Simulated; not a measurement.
Given:

End structure of the (115) surface of silicon, from a spin-polarised start, 2 pairs of surface atoms bonded, Cl on both atoms of one pair (paired Si at depth 1.1 Å) alone (bottom of the slab: built like the top, H on every dangling bond, free):

```xyz
56
Lattice="7.7357 0.0000 0.0000 1.9339 10.0490 0.0000 0.0000 0.0000 31.0000" Properties=species:S:1:pos:R:3 pbc="T T T"
Si     0.7161     0.0361     9.6776
Si     3.1337     0.0108     9.6662
Si     3.8023     2.1815    10.3339
Si     7.8076     2.2163    10.3485
Si     2.6454     6.3723    10.7349
Si     5.0679     6.3530    10.7153
Si     5.6877     8.5440    11.3727
Si     2.0385     8.5642    11.3822
Si     1.9482     2.6930    11.6921
Si     5.7954     2.5374    11.5773
Si     5.7552     4.7966    12.3740
Si     1.9775     4.8987    12.4685
Si     3.8710     8.9706    12.8096
Si     7.7270     8.8969    12.5868
Si     5.8007     1.0820    13.4495
Si     1.9345     1.1638    13.5050
Si     3.8984     5.1934    13.7904
Si     7.7052     5.2269    13.6976
Si     7.7279     7.4560    14.4945
Si     3.8736     7.4306    14.5789
Si     3.8679     1.4887    14.7977
Si     7.7357     1.4887    14.7977
Si     7.7357     3.7219    15.5872
Si     3.8679     3.7219    15.5872
Si     5.8018     7.8159    15.8504
Si     1.9339     7.8159    15.8504
Si     0.0000     0.0000    16.6399
Si     3.8679     0.0000    16.6399
Si     5.8040     4.0900    16.9384
Si     1.9211     4.1056    16.8571
Si     1.8871     6.3350    17.6550
Si     5.8259     6.3204    17.7364
Si     5.8049     0.4095    17.9773
Si     1.9418     0.3155    17.9563
Si     1.9432     2.5722    18.6461
Si     5.7967     2.6411    18.8360
Si     7.7613     6.7548    19.0699
Si     3.8203     6.6420    18.9628
Si     3.7403     8.8221    19.8185
Si     7.8170     9.0151    19.8702
Si     7.8044     3.0244    20.0697
Si     3.7763     2.9472    20.0828
Si     3.1885     5.1590    20.6932
Si     8.4881     5.2023    20.7255
Si     1.9539     9.1438    21.3700
Si     5.7052     9.6987    20.6707
Si     3.2101     1.5000    21.9060
Si     0.9505     1.1935    21.2172
H      2.1055     9.6996     8.3314
H      5.5931     9.6721     8.3132
H      3.7976     3.1071     9.1468
H      7.8103     3.1409     9.1613
H      2.0998     5.9846     9.3894
H      5.5697     6.0109     9.3405
Cl     3.9234     5.7015    22.5685
Cl     7.8137     5.6696    22.6440
```

Model: 56-atom slab, 14.7 Å thick at the start with caps and adatoms, 4x3x1 mesh, Fermi-Dirac 0.025 eV, dipole correction, 8 atoms held, the rest relaxed; no symmetry held; spin-polarised from one start with parallel moments (other orders not tried), no spin-orbit, no U. The starting moment vanished. In PBE it is, or lies within 0.01 eV a 1x1 cell of, the lowest of the 2 structures of its composition computed so far; subsurface sites and larger cells were not tried.

Question: Give the gap of the slab on its k-mesh at the level PBE.

Answer: 0.79 eV

Question: Predict the highest filled level below the top vacuum level from PBE.

Answer: 5.47 eV
